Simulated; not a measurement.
# Energy of GaN (space group No. 187) less that of wurtzite GaN, by level of theory

The No. 187 phase is a hypothetical GaN crystal in the tungsten carbide (WC) structure. No measured value is used here.

```csv
level (code),value (meV/atom)
PBE,949
PBEsol,?
PBE-D3(BJ),913
r²SCAN,1020
```

### Question
Fill in the missing entries.

### Answer

- PBEsol, value (meV/atom): 919

Each level is taken at its own relaxed cell. The program's density-functional and Hartree–Fock values are scalar-relativistic unless marked +SOC, with PAW data made under PBE.
